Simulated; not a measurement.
The parent structure is ZnS in the zinc blende structure (space group F-43m, No. 216; a = 5.357 Å). Axes: x, y, z lie along the cube axes.

Calculations: PBEsol, no spin-orbit coupling.

Before the change:

| Item | Result |
|---|---|
| Valley order | Γ 2.09 eV; X along ⟨100⟩ 3.17 eV; L along ⟨111⟩ 3.24 eV |
| Valence-band top at Γ | 0.00, 0.00, 0.00 eV |

One thing is altered: tensile biaxial strain of 2.45 % in the plane normal to [001], as in epitaxy on a mismatched substrate; the out-of-plane cell vector and the atoms relax.

**Question.** What happens to the energy relative to the base, valley order, valence-band top at Γ and in-plane stress?

**Answer.** The energy increases by 6.4 meV/atom; the valley order (the lowest conduction-band minima on the path, energy above the VBM, named in the base's zone) becomes Γ 1.89 eV; X along [001] 2.93 eV; L along [1-1-1] 3.05 eV; X along [100] 3.20 eV (base: Γ 2.09 eV; X along ⟨100⟩ 3.17 eV; L along ⟨111⟩ 3.24 eV); the valence-band top at Γ (three highest levels, from the VBM) changes from 0.00, 0.00, 0.00 eV to 0.00, -0.18, -0.18 eV; the mean in-plane stress (compression positive) comes out as -2.1 GPa.

The levels and masses belong to the bands next to the band gap. No phonon test of stability was made.
